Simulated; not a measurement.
Take GaN in the zinc blende structure (space group F-43m, No. 216; a = 4.549 Å) as the base. Axes: x, y, z lie along the cube axes.

All numbers come from Kohn–Sham DFT with the PBE functional, run with PAW and 420 eV plane waves, no SOC.

Base values:

The valence-band top at Γ is 0.00, 0.00, 0.00 eV. The band gap is 1.54 eV.

It is then changed as follows: biaxial strain −0.83 %, plane normal [111], relaxed out of plane (Cartesian); in-plane vectors clamped, the third vector and the atoms free.

Q: Predict the new ratio −ε⊥/ε∥.

A: The ratio −ε⊥/ε∥ is 0.42.

Q: Estimate the effect on the valence-band top at Γ.

A: The valence-band top at Γ (three highest levels, from the VBM) becomes 0.00, 0.00, -0.08 eV (base: 0.00, 0.00, 0.00 eV).

Q: What does the calculation give for the band gap after the change?

A: The band gap increases by 0.06 eV (1.54 eV → 1.60 eV).

Q: What does the calculation give for the energy relative to the base after the change?

A: The energy goes up by 2.1 meV/atom.

Stability against distortions was not tested. This is not the structure that GaN has at room temperature and ambient pressure.
